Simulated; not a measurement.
# TaS2, element substitutions

Start from TaS₂ in the CdI2 type structure (space group P-3m1, No. 164; a = 3.2751 Å, c = 5.5881 Å; layered, stacked along the Cartesian z axis).

Each row replaces one element on all its sites; cell and atoms are relaxed.

Level of theory: PBEsol-D3(BJ), scalar-relativistic without spin-orbit coupling, earlier PAW set.

Q: Only one of these has a band gap. Which?
A) S → Si
B) Ta → Hf
C) S → Se

A: B, Ta → Hf. Computed: Ta → Hf: 0.45 eV; S → Se: zero; S → Si: zero

With Hf present, leaving out spin-orbit coupling can change the band edges. Whether these cells are dynamically stable was not tested. As relaxed here, TaSi2 is a hypothetical phase, not in the database extracts checked. For TaSe2 in this form, whether it has been made was not checked. All final runs are without spin polarisation. An odd electron count without spin: TaS2, TaSe2 and TaSi2. TaSi2 changed shape or symmetry markedly on relaxing and may have left the parent's structure type. The D3 term's C6 switches between coordination references near this geometry, which can add small steps to energies.
